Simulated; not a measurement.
We consider GePd₂ (P-62m, No. 189; cell taken from a computed entry), described by PBE-D3(BJ) (PAW).

Settings: plane-wave cutoff 520 eV, scalar-relativistic PAW data made under PBE.

Computed at the level's own relaxed cell.

**Question.** What does this level give for the lattice parameter a and c axis length?

**Answer.** 
- lattice parameter a = 6.739 Å
- c axis length = 3.391 Å

Note: the relaxation could not lower the start's symmetry, so the cell can be a saddle point above a distorted one.

Static lattice: no zero-point or thermal effects.
